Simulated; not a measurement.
Consider the following.

End structure of H on the unreconstructed (101) (indexed on the two-atom tetragonal cell) surface of TiAl (top plane Al + Ti), one in a 2x1 cell, started at the site 'bridge Ti-Ti (span 2.8 Å)':

```yaml
crystal:
  lattice:
    - [5.65099, 0.00000, 0.00000]
    - [0.00000, 4.95231, 0.00000]
    - [0.00000, 0.00000, 26.00000]
  atoms:
    - { symbol: Al, position: [0.00000, 0.66085, 0.36361] }
    - { symbol: Al, position: [0.50000, 0.66085, 0.36361] }
    - { symbol: Ti, position: [0.25000, 0.16285, 0.36891] }
    - { symbol: Ti, position: [0.75000, 0.16285, 0.36891] }
    - { symbol: Al, position: [0.00000, 0.34787, 0.45491] }
    - { symbol: Al, position: [0.50000, 0.34787, 0.45491] }
    - { symbol: Ti, position: [0.25000, 0.84801, 0.45596] }
    - { symbol: Ti, position: [0.75000, 0.84801, 0.45596] }
    - { symbol: Al, position: [0.00000, 0.02588, 0.54459] }
    - { symbol: Al, position: [0.50000, 0.02405, 0.54522] }
    - { symbol: Ti, position: [0.25001, 0.52549, 0.54439] }
    - { symbol: Ti, position: [0.74999, 0.52549, 0.54439] }
    - { symbol: Al, position: [0.00000, 0.71236, 0.63620] }
    - { symbol: Al, position: [0.50000, 0.71162, 0.63598] }
    - { symbol: Ti, position: [0.24438, 0.20643, 0.63118] }
    - { symbol: Ti, position: [0.75562, 0.20643, 0.63118] }
    - { symbol: H, position: [0.00000, 0.36598, 0.67294] }
```

Model: 17-atom slab, 7.1 Å thick at the start under the adsorbate (thin: gaps and levels are the slab's own), 5x6x1 mesh, Fermi-Dirac 0.1 eV, dipole correction, single point; on the structure that PBE left; no spin, no spin-orbit, no U, no dispersion correction.

More negative is more strongly bound.

Task: What work function of the top face does r2SCAN, at the PBE geometry give?

Result: 4.35 eV

Task: Predict the change of the top face's work function on adsorbing H, against the clean slab, at the level r2SCAN, at the PBE geometry.

Result: -0.020 eV

Task: Give the change, from the clean slab to the one with H, of the top vacuum level less the bottom one at the level r2SCAN, at the PBE geometry.

Result: -0.018 eV
